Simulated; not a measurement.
```yaml
crystal:
  lattice:
    - [2.13815, -11.17336, -7.18425]
    - [-2.16691, 11.15260, -7.16222]
    - [11.26611, 3.82699, 7.20405]
  atoms:
    - { symbol: Sn, position: [0.62225, 0.43224, 0.18165] }
    - { symbol: Sn, position: [0.37026, 0.63011, 0.02039] }
    - { symbol: Sn, position: [0.89616, 0.06663, 0.01497] }
    - { symbol: Sn, position: [0.42275, 0.11961, 0.57835] }
    - { symbol: Si, position: [0.62162, 0.69279, 0.40139] }
    - { symbol: Sn, position: [0.14094, 0.16350, 0.42365] }
    - { symbol: Sn, position: [0.37181, 0.83801, 0.30126] }
    - { symbol: Sn, position: [0.89955, 0.34282, 0.30858] }
    - { symbol: Sn, position: [0.17635, 0.01725, 0.26140] }
    - { symbol: Sn, position: [0.65150, 0.21708, 0.92331] }
    - { symbol: Sn, position: [0.39520, 0.35455, 0.78913] }
    - { symbol: Sn, position: [0.60790, 0.92796, 0.65986] }
    - { symbol: Si, position: [0.14037, 0.44421, 0.66760] }
    - { symbol: Si, position: [0.87742, 0.56762, 0.52689] }
    - { symbol: Sn, position: [0.16702, 0.69663, 0.91625] }
    - { symbol: Si, position: [0.86980, 0.84160, 0.75634] }
    - { symbol: Si, position: [0.40572, 0.05246, 0.38197] }
    - { symbol: Sn, position: [0.15888, 0.11944, 0.09463] }
    - { symbol: Sn, position: [0.58903, 0.63493, 0.19680] }
    - { symbol: Sn, position: [0.11754, 0.63368, 0.67959] }
    - { symbol: Si, position: [0.38292, 0.29357, 0.59293] }
    - { symbol: Sn, position: [0.85539, 0.76206, 0.55771] }
    - { symbol: Sn, position: [0.14087, 0.38853, 0.47518] }
    - { symbol: Sn, position: [0.61655, 0.88785, 0.45455] }
    - { symbol: Si, position: [0.86208, 0.52207, 0.34623] }
    - { symbol: Sn, position: [0.34479, 0.92948, 0.12034] }
    - { symbol: Sn, position: [0.08265, 0.88093, 0.92266] }
    - { symbol: Si, position: [0.34402, 0.52031, 0.82321] }
    - { symbol: Si, position: [0.84695, 0.00438, 0.80293] }
    - { symbol: Sn, position: [0.66486, 0.16791, 0.72435] }
    - { symbol: Sn, position: [0.89216, 0.27845, 0.09643] }
    - { symbol: Sn, position: [0.63340, 0.42133, 0.97517] }
    - { symbol: Si, position: [0.59966, 0.19792, 0.39344] }
    - { symbol: Sn, position: [0.21795, 0.35962, 0.24792] }
    - { symbol: Sn, position: [0.82960, 0.84188, 0.24906] }
    - { symbol: Sn, position: [0.17920, 0.90432, 0.75364] }
    - { symbol: Sn, position: [0.56283, 0.45923, 0.57244] }
    - { symbol: Sn, position: [0.02797, 0.96921, 0.51622] }
    - { symbol: Sn, position: [0.32991, 0.60961, 0.47535] }
    - { symbol: Sn, position: [0.76918, 0.12406, 0.46079] }
    - { symbol: Sn, position: [0.04853, 0.69395, 0.33341] }
    - { symbol: Sn, position: [0.54675, 0.91846, 0.08206] }
    - { symbol: Sn, position: [0.33990, 0.13145, 0.99372] }
    - { symbol: Sn, position: [0.50536, 0.69399, 0.79481] }
    - { symbol: Sn, position: [0.03315, 0.20273, 0.81738] }
    - { symbol: Sn, position: [0.84376, 0.38248, 0.72439] }
    - { symbol: Sn, position: [0.07529, 0.47690, 0.07993] }
    - { symbol: Sn, position: [0.84015, 0.63123, 0.98196] }
    - { symbol: Sn, position: [0.45313, 0.31702, 0.28003] }
    - { symbol: Sn, position: [0.23659, 0.39903, 0.04551] }
    - { symbol: Sn, position: [0.71625, 0.85825, 0.02856] }
    - { symbol: Sn, position: [0.21619, 0.90100, 0.54855] }
    - { symbol: Si, position: [0.46624, 0.53438, 0.41789] }
    - { symbol: Sn, position: [0.83452, 0.08256, 0.28155] }
    - { symbol: Si, position: [0.19663, 0.63816, 0.29200] }
    - { symbol: Sn, position: [0.61249, 0.18240, 0.20095] }
    - { symbol: Si, position: [0.97933, 0.79513, 0.19655] }
    - { symbol: Sn, position: [0.45681, 0.99294, 0.89777] }
    - { symbol: Sn, position: [0.18801, 0.13763, 0.76300] }
    - { symbol: Sn, position: [0.37073, 0.80071, 0.67825] }
    - { symbol: Si, position: [0.96398, 0.29280, 0.66864] }
    - { symbol: Si, position: [0.71490, 0.40018, 0.53467] }
    - { symbol: Si, position: [0.97129, 0.55219, 0.93061] }
    - { symbol: Sn, position: [0.70501, 0.66857, 0.78323] }
```

Computed with PBE (plane waves to 420 eV, PAW). No spin–orbit coupling. Its k-point mesh 3×3×2, Fermi–Dirac width 0.01 eV.

Task: Give the composition and order of this alloy cell, and its volume, bond lengths and gap.

Result: A 64-atom cell of (Si,Sn) started in the hexagonal diamond (lonsdaleite) structure, site fractions Si 0.250, Sn 0.750, short-range order 0.00 among the nearest mixed sites of the first mixed sublattice (0 is random, a negative value favours unlike neighbours), space group P1 at the end.
* **volume per atom**: 30.00 Å³
* **Sn–Sn bonds (within 1.22 times the sum of covalent radii)**: 3.028 Å on average, from 2.808 to 3.377 (85)
* **Si–Sn bonds (within 1.22 times the sum of covalent radii)**: 2.665 Å on average, from 2.603 to 2.781 (48)
* **Si–Si bonds (within 1.22 times the sum of covalent radii)**: 2.388 Å on average, from 2.349 to 2.425 (8)
* **check of the structure type**: not passed: over a tenth of the atoms count other neighbours than the ideal type within 1.2 times their shortest bond (scaled by covalent radii), so no mixing enthalpy is given
* **PBE gap over the mesh and listed points off it**: closed or nearly so
